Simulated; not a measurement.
## One base run on InHO2 (Pnnm, 8 atoms in the cell) and variants with one or two settings moved

```
InHO2
1.0
    4.51036     0.00000     0.00000
    0.00000     5.26474     0.00000
    0.00000     0.00000     3.27864
In H O
2 2 4
Direct
  0.50000   0.50000   0.50000
  0.00000   0.00000   0.00000
  0.50000   0.00000   0.50000
  0.00000   0.50000   0.00000
  0.27966   0.86937   0.50000
  0.72034   0.13063   0.50000
  0.77966   0.63063   0.00000
  0.22034   0.36937   0.00000
```

Base run A: HSE06, default PAW files made with PBE, self-consistent single point.

Its settings: basis.ecutwfc = 420 eV; kpoints.mp_grid.grid = 3 3 5; hamiltonian.xc = hse06; hamiltonian.pseudopotentials = {kind: paw} (the program's default PAW files); scf.occupations.method = fixed.

The starting cell comes from a database of computed structures (which also holds hypothetical and non-ambient phases and stackings), without a prior relaxation at this level. Its lattice was rescaled by a random factor within 2.5 % of one. Each H sits midway between two O atoms on an inversion centre, so symmetry makes its force zero whether or not that site is stable. The program's pressure includes its estimate of the finite-basis (Pulay) stress.

ΔF is the free energy per atom less that of run A. A dash stands where there is no value to compare (another energy zero or no entropy term, no result, no spin, no clean gap, or a mesh too coarse for one). Total energies depend on the potentials, the functional and any Hubbard or dispersion term, so they are compared only between runs that share all of them.

Run A gave: pressure (GPa) 0.03; largest force (eV/Å) 0.095; gap on the mesh (eV) 3.721.

Runs:
- B: hamiltonian.xc: hse06 → pbesol [PBEsol]
- C: hamiltonian.xc: hse06 → pbe0 [PBE0]
- D: kpoints.mp_grid.grid: 3 3 5 → 4 4 6; kpoints.mp_grid.shift: default → 0.5 0.5 0.5
- E: scf.convergence.dr2_threshold: default (1e-07 eV) → 1e-12 eV
- F: scf.mixing.algorithm: default (the program chose MSR1) → broyden; scf.mixing.beta: default → 0.05
- G: scf.mixing.preconditioner: default (the program chose none) → resta; scf.mixing.eps_inf: default → 5

### Question
What does run C change against A?

### Answer
The pressure goes from 0.03 to -0.10 GPa, the largest force goes from 0.095 to 0.088 eV/Å and the gap on the mesh goes from 3.721 to 4.440 eV.

### Question
What does run D change against A?

### Answer
The free energy is nearly the same (within 1 meV/atom), the pressure moves little (0.03 to 0.04 GPa), the largest force stays at 0.095 eV/Å and the gap on the mesh goes from 3.721 to 4.677 eV. That rise is an artefact of sampling: run A's mesh holds Γ, where its highest filled and lowest empty levels lie, and the shifted mesh leaves Γ out. The crystal's own gap is no wider.

```tsv
run	ΔF (meV/atom)	pressure (GPa)	largest force (eV/Å)	gap on the mesh (eV)
A	0.00	0.03	0.095	3.721
B	–	1.55	0.120	2.032
C	–	-0.10	0.088	4.440
D	-0.35	0.04	0.095	4.677
E	0.00	0.03	0.095	3.721
F	0.00	0.03	0.095	3.721
G	0.00	0.03	0.095	3.721
```

Keys are those of the program.
